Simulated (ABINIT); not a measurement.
# Variants of one calculation on Sr2Al3Ge (P-6m2, 6 atoms in the cell)

```
Sr2Al3Ge
1.0
    4.41988     0.00000     0.00000
   -2.20994     3.82773     0.00000
    0.00000     0.00000     9.62849
Sr Al Ge
2 3 1
Direct
  0.33333   0.66667   0.25167
  0.33333   0.66667   0.74833
  0.66667   0.33333   0.50000
  0.00000   0.00000   0.00000
  0.00000   0.00000   0.50000
  0.66667   0.33333   0.00000
```

Base run A: PBEsol, norm-conserving pseudopotentials (PseudoDojo nc-sr-04 PBEsol standard) (ABINIT 10.0.3), self-consistent single point.

Its settings: pseudos = [Sr.upf, Al.upf, Ge.upf]; ecut = 39 Ha; occopt = 6; tsmear = 0.00734986 Ha; ngkpt = 5 5 2; nshiftk = 1; shiftk = 0 0 0; potentials = PseudoDojo nc-sr-04 PBEsol standard; nband = 29; kptopt = 1; nstep = 100; toldfe = 1e-09 Ha.

The starting cell comes from a database of computed structures (which also holds hypothetical and non-ambient phases and stackings), without a prior relaxation at this level.

ΔF is the free energy per atom less that of run A. A dash stands where there is no value to compare (another energy zero or no entropy term, no result, no spin, no clean gap, or a mesh too coarse for one). Absolute energies have different zeros for different potentials, functionals, Hubbard and dispersion terms and are not compared across them.

| run | change | ΔF (meV/atom) | pressure (GPa) | largest force (eV/Å) | k-points |
|---|---|---|---|---|---|
| A | base | 0.00 | -1.49 | 0.010 | 10 |
| B | toldfe: 1e-09 Ha → 3.7e-14 Ha | 0.00 | -1.49 | 0.010 | 10 |
| C | nband: 29 → 23 | 0.00 | -1.49 | 0.010 | 10 |
| D | kptopt: 1 → 2; nsym: default → 1 | 0.00 | -1.49 | 0.010 | 26 |
| E | toldfe: 1e-09 Ha → 1e-10 Ha | 0.00 | -1.49 | 0.010 | 10 |
| F | diemix: default → 0.2 | 0.00 | -1.49 | 0.010 | 10 |
| G | pseudos: [Sr.upf, Al.upf, Ge.upf] → [Sr.GGA_PBE-JTH.xml, Al.GGA_PBE-JTH.xml, Ge.GGA_PBE-JTH.xml]; ecut: 39 Ha → 21 Ha; potentials: PseudoDojo nc-sr-04 PBEsol standard → JTH v2.0 PBE PAW; pawecutdg: default → 42 Ha; pawxcdev: default → 0; ixc: default → -116133 | – | -1.55 | 0.014 | 10 |
| H | istwfk: default → *1 | 0.00 | -1.49 | 0.010 | 10 |

Run G (still PBEsol, on PAW files made for PBE) against A: The pressure moves little (-1.49 to -1.55 GPa) and the largest force goes from 0.010 to 0.014 eV/Å.

Run D against A: The free energy is nearly the same (within 1 meV/atom), the pressure stays at -1.49 GPa and the largest force stays at 0.010 eV/Å.

Run F against A: The free energy is nearly the same (within 1 meV/atom), the pressure stays at -1.49 GPa and the largest force stays at 0.010 eV/Å.
